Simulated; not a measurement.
This concerns the surface energy of the La2O3(0001) slab with H2O, the mean of its two faces, with the listed reservoirs for the atoms in excess. Reaction: 8 La2O3 (P-3m1) + H2O (gas) → cell A.

Cell A: a slab of La2O3 (P-3m1) cut along (0001), 43 atoms, hexagonal cell of 7.85 Å (53.3 Å²), symmetry Cm within 0.02 Å, 13.2 Å thick under 16 Å of vacuum, in-plane vectors held at the crystal's; planes from bottom to top: O4 | La4 | O4 | La4 | O4 × 2 | La4 | O4 | La4O4 | H | O | H, its two faces unlike (dipole correction applied); added, foreign or displaced atoms, above the top plane: H2O, whole, with one H in a short hydrogen bond to a surface O, its own O 3.21 Å from the 2 nearest La; spin state with PBE: run without spin, k-point mesh 3×3×1.
```xyz
43
Lattice="7.8455 0.0000 0.0000 -3.9228 6.7944 0.0000 0.0000 0.0000 29.5126" Properties=species:S:1:pos:R:3 pbc="T T T"
La     1.9509     0.8888     8.6813
La     0.0000     1.9970    11.7408
O      1.9576     0.8834    12.4076
O      0.0000     2.0081     8.0080
O      0.0000    -0.1974    10.2245
La     1.9836     0.8381    14.8354
La     0.0000     2.0477    17.7016
O      1.9300     0.9303    18.2745
O      0.0000     1.9917    14.2770
O      0.0000    -0.4185    16.3094
La     0.0000     4.2439     8.6941
La    -1.9563     5.4174    11.6916
O      0.0000     4.2619    12.3584
O     -1.9654     5.3945     8.1063
O     -1.9355     3.0905    10.1897
La     0.0000     4.3157    14.8066
La    -1.9962     5.4049    17.8676
O      0.0000     4.2005    18.5311
O     -1.9585     5.4190    14.0952
O     -2.0169     3.2972    16.3476
La     5.8946     0.8888     8.6813
La     3.9228     1.9904    11.7192
O      5.8880     0.8834    12.4076
O      3.9228     2.0125     8.0547
O      3.9228    -0.2260    10.2482
La     5.8619     0.8381    14.8354
La     3.9228     2.0677    17.8683
O      5.9155     0.9303    18.2745
O      3.9228     1.9861    14.1852
O      3.9228    -0.3539    16.2622
La     3.9228     4.2560     8.7031
La     1.9563     5.4174    11.6916
O      3.9228     4.2652    12.3162
O      1.9654     5.3945     8.1063
O      1.9355     3.0905    10.1897
La     3.9228     4.2864    14.8058
La     1.9962     5.4049    17.8676
O      3.9228     4.2833    18.6048
O      1.9585     5.4190    14.0952
O      2.0169     3.2972    16.3476
O      0.0000     6.0077    20.3030
H      0.0000     5.1119    19.8137
H      0.0000     5.8286    21.2551
```

Reference: La2O3 (P-3m1), 20 atoms in the cell, the relaxed perfect crystal repeated, atoms not moved again, k-point mesh 3×3×4 on the run's own vectors.

Reference: an isolated H2O molecule (singlet) in a box of 11 × 13 × 13 Å.

Plane-wave PAW calculations with the program, its PAW set soft_1, cutoff 420 eV, 500 eV for r2SCAN. The structures are at rest with PBE+D3(BJ), within the held lattices; other levels are single points on them. HSE06 runs on coarser k-point meshes, mended by the PBE difference between the two meshes. Neutral cells; Fermi-Dirac smearing of at most 0.05 eV in the solids, energies taken to zero width. The lattices are those relaxed with PBE+D3(BJ), so at other levels the solids can be strained, which adds to the spread. Larger cells are relaxed from a start prepared with the learned potential CHGNet, on a coarser mesh till forces fall under 0.03 eV/Å, which some starts already meet. A dispersion term (D3(BJ), or D4 for r2SCAN) was computed beside these levels and is taken off wherever the name lacks it. Space groups of crystals are read within 0.01 Å. No zero-point or thermal terms. The structures are the rest points that the relaxations reached, not proven lowest. The runs are scalar-relativistic, without spin-orbit coupling. No correction for cell size. Cell A has symmetry Cm within 0.02 Å and got no random move, so less symmetric positions, which may lie lower, weren't tried.

Question: Predict the value from PBE.

Answer: 0.56 J/m², for 8 La2O3 (P-3m1) + H2O (gas) → cell A.

Question: List the value at the remaining levels and say how far they part.

Answer: 
```
Functional  value (J/m²)  less PBE
----------  ------------  --------
PBE+D3(BJ)          0.86      0.30
r2SCAN              0.72      0.16
HSE06               0.66      0.10
```

The levels shown span 0.30 J/m², from PBE (0.56) to PBE+D3(BJ) (0.86).
